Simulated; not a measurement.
Base system: Cs2AgBiBr6 (space group Fm-3m, No. 225; a = 11.187 Å). Axes: x, y, z lie along the cube axes.

The values are results of Kohn–Sham DFT with the PBEsol functional, run with PAW and 420 eV plane waves, no spin-orbit coupling, not measurements.

Before the change:

```
Item        Result
--------  --------
Pressure  0.00 GPa
```

The change: biaxial strain −3.00 %, plane normal [001], relaxed out of plane (Cartesian); in-plane vectors clamped, the third vector and the atoms free.

Q: Estimate the effect on the pressure.

A: The pressure (mean of the normal stresses, compression positive) goes from zero to 1.32 GPa.

Q: What happens to the out-of-plane strain?

A: The out-of-plane strain comes out as +2.41 %.

Stability against distortions was not tested.
